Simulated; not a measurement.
Given:

```xyz
8
Lattice="3.3540 0.0000 0.0000 -1.6770 2.9046 0.0000 0.0000 0.0000 14.2719" Properties=species:S:1:pos:R:3 pbc="T T T"
Ga     0.0000     1.9364     9.5293
Ga     1.6770     0.9682     2.3933
Ga     1.6770     0.9682     4.7427
Ga     0.0000     1.9364    11.8786
S      0.0000     1.9364     1.2450
S      1.6770     0.9682     8.3810
S      1.6770     0.9682    13.0269
S      0.0000     1.9364     5.8909
```

No spin polarisation.

Calculations: DFT with PBEsol-D3(BJ), PAW potentials and a 420 eV plane-wave cutoff, no spin-orbit coupling. Settings: 11×11×3 k-points, 0.05 eV Fermi–Dirac smearing.

Question: Predict the band gap.

Answer: 0.52 eV.

Question: Predict the valence-band top at Γ (three highest levels, from the VBM).

Answer: 0.00, -1.14, -1.14 eV.

Question: What electron mass does the calculation give?

Answer: 0.38 mₑ along c, 0.35 mₑ across (at K).

The cells carry an imposed strain or load. Effective masses come from finite differences of ±0.01 Å⁻¹. No phonon test of stability was made. The cell was made from GaS in the beta-GaS type structure (space group P6_3/mmc, No. 194; layered, stacked along the Cartesian z axis) by this change: isotropic strain −5.10 %.
